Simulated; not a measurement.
## MgSe: response to strain

Start from MgSe in the rock salt structure (space group Fm-3m, No. 225; a = 5.4722 Å). Axes: x, y, z lie along the cube axes.

Strains are applied to the cell and any free atomic positions relax; under biaxial strain the out-of-plane vector relaxes too.

Method: r2SCAN (PAW, no spin-orbit coupling).

Notes on the quantities. pressure: mean of the normal stresses, compression positive.

```csv
change,gap character,pressure,band gap
base,"indirect, Γ → X",0.0 kbar,2.48 eV
"biaxial strain −1.33 %, plane normal [110], relaxed out of plane","indirect, Γ → X",?,?
isotropic strain −1.46 %,"indirect, Γ → X",31.9 kbar,2.55 eV
isotropic strain +1.44 %,"indirect, Γ → X",-26.0 kbar,2.40 eV
isotropic strain +5.13 %,"indirect, Γ → X",-73.2 kbar,2.20 eV
uniaxial strain ε_zz = −1.50 %,"indirect, Γ → M",10.6 kbar,2.43 eV
uniaxial strain ε_zz = +0.42 %,"indirect, Γ → X",-2.8 kbar,2.45 eV
tensor shear ε_xy = −1.51 %,"indirect, Γ → X",0.2 kbar,2.30 eV
tensor shear ε_yz = +0.72 %,"indirect, Γ → X",0.0 kbar,2.40 eV
tensor shear ε_xz = +2.88 %,"indirect, Γ → X",0.7 kbar,2.08 eV
```

What belongs in the blanks?


- biaxial strain −1.33 %, plane normal [110], relaxed out of plane, pressure: 13.5 kbar
- biaxial strain −1.33 %, plane normal [110], relaxed out of plane, band gap: 2.34 eV

Whether these cells are dynamically stable was not tested. Labels are those of the standard path for the cell's own space group.
